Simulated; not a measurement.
System: CdS (model structure, started from the h-BN type, P6₃/mmc, No. 194, 4 atoms in the cell). Method: r²SCAN (PAW).

Numerical settings: plane-wave cutoff 560 eV, 12×12×4 k mesh (along the axes of the cell as run), Fermi–Dirac smearing 0.01 eV, scalar-relativistic PAW data made under PBE.

Cell (relaxed at this level):

```cif
data_Cd2S2
_chemical_formula_sum 'Cd2 S2'
_space_group_name_H-M_alt 'P63/mmc'
_space_group_IT_number 194
_space_group_name_Hall '-P 6c 2c'
_cell_length_a 4.40887
_cell_length_b 4.40887
_cell_length_c 5.74665
_cell_angle_alpha 90.000
_cell_angle_beta 90.000
_cell_angle_gamma 120.000
loop_
_atom_site_label
_atom_site_type_symbol
_atom_site_symmetry_multiplicity
_atom_site_Wyckoff_symbol
_atom_site_fract_x
_atom_site_fract_y
_atom_site_fract_z
_atom_site_occupancy
Cd1 Cd 2 c 0.33333 0.66667 0.25000 1
S1 S 2 d 0.66667 0.33333 0.25000 1
```

Q: What does this level give for the band gap?

A: 
* **band gap**: 1.48 eV (on the SCF k mesh)

Note: the relaxation could raise the start's symmetry but not lower it, so the cell can be a saddle point. The relaxed layers lie close together, with Cd over S, so they are bonded to each other and not held by dispersion alone as in h-BN.

Spin–orbit coupling is not included.

Computed values are for the static lattice.

Computing time: around 8 core-minutes (rough).

A model structure was made by putting elements into a prototype or built by hand; it is no filed structure, need not be a known phase, and can be a saddle point held by its symmetry.

The program is an electronic-structure code.
